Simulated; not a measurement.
```yaml
crystal:
  lattice:
    - [0.00000, 2.16856, 2.16856]
    - [2.16856, 0.00000, 2.16856]
    - [2.16856, 2.16856, 0.00000]
  atoms:
    - { symbol: Al, position: [0.00000, 0.00000, 0.00000] }
    - { symbol: N, position: [0.25000, 0.25000, 0.25000] }
```

No spin polarisation.

Level of theory: PBE, PAW, cutoff 420 eV, no SOC. Settings: 13×13×13 k-points, 0.05 eV Fermi–Dirac smearing.

Q: Predict the electron mass, gap character and pressure.

A: 
- Electron mass = 0.52 mₑ along k, 0.32 mₑ across (at X)
- Gap character = indirect, Γ → X
- Pressure = 9.55 GPa

The cells carry an imposed strain or load. Effective masses come from finite differences of ±0.01 Å⁻¹. Along k means along the line from Γ to the band edge. Stability against distortions was not tested. The cell was made from AlN in the zinc blende structure (space group F-43m, No. 216) by this change: isotropic strain −1.50 %. This is not the structure that AlN has at room temperature and ambient pressure.
